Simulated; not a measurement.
Base system: SnS2 in the CdI2 type structure (space group P-3m1, No. 164; a = 3.661 Å, c = 5.964 Å; layered, stacked along the Cartesian z axis). Axes: x lies along a and z along c of the hexagonal cell.

Level of theory: r2SCAN+rVV10 (plane waves to 500 eV, PAW, no spin-orbit coupling).

Strains are applied to the cell and any free atomic positions relax; under biaxial strain the out-of-plane vector relaxes too.

One change was made to it. Results:

The band gap increases by 0.018 eV to 1.77 eV; the gap character goes from indirect, Γ → L–M (33 % along) to indirect, K–Γ (73 % along) → L–M (33 % along).

Problem. Name the change that was made.
A) uniaxial strain ε_yy = −3.01 %
B) isotropic strain −1.71 %
C) uniaxial strain ε_zz = +1.34 %
D) biaxial strain −2.00 %, plane normal [001], relaxed out of plane
E) uniaxial strain ε_zz = −4.68 %

Solution. B, isotropic strain −1.71 %. For comparison, the gap character in the other runs: uniaxial strain ε_zz = +1.34 % gives indirect, k = (0.100, 0.100, 0) in the run's primitive reciprocal basis → L–M (33 % along); biaxial strain −2.00 %, plane normal [001], relaxed out of plane gives indirect, k = (0, 0.100, 0.167) in the run's primitive reciprocal basis → L–M (33 % along); uniaxial strain ε_zz = −4.68 % gives indirect, Γ → k = (0, 0.400, 1/3) in the run's primitive reciprocal basis; uniaxial strain ε_yy = −3.01 % gives indirect, k = (0.200, 0, 0.167) in the run's primitive reciprocal basis → k = (0, -1/2, 1/3) in the run's primitive reciprocal basis.

Stability against distortions was not tested. Labels are those of the standard path for the cell's own space group.

The program is a quantum-chemistry and plane-wave code.
